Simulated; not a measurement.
# HfN: response to strain

Take HfN in the rock salt structure (space group Fm-3m, No. 225; a = 4.548 Å; relaxed with 0.1 eV smearing) as the base. Axes: x, y, z lie along the cube axes.

Strains are applied to the cell and any free atomic positions relax.

Method: PBE (PAW; 420 eV plane waves; scalar-relativistic without spin-orbit coupling).

Notes on the quantities. energy relative to the base: free energy F; pressure: mean of the normal stresses, compression positive.

```csv
case,volume per atom,energy relative to the base,pressure
base,11.76 Å³,0 meV/atom,0.0 GPa
uniaxial strain ε_zz = −2.50 %,11.47 Å³,+15 meV/atom,7.4 GPa
uniaxial strain ε_zz = −2.00 %,11.53 Å³,+9.1 meV/atom,5.8 GPa
uniaxial strain ε_zz = −1.50 %,11.58 Å³,+5.0 meV/atom,4.2 GPa
uniaxial strain ε_zz = −0.50 %,11.70 Å³,+0.5 meV/atom,1.3 GPa
uniaxial strain ε_zz = +1.00 %,11.88 Å³,+2.0 meV/atom,-2.5 GPa
uniaxial strain ε_zz = +1.50 %,11.94 Å³,+4.4 meV/atom,-3.7 GPa
uniaxial strain ε_zz = +2.00 %,12.00 Å³,+7.7 meV/atom,-4.8 GPa
uniaxial strain ε_zz = +2.50 %,12.05 Å³,+12 meV/atom,-5.8 GPa
uniaxial strain ε_zz = +3.00 %,12.11 Å³,+17 meV/atom,-6.8 GPa
```

Stability against distortions was not tested. The final runs are not spin-polarised. An odd electron count without spin: HfN.
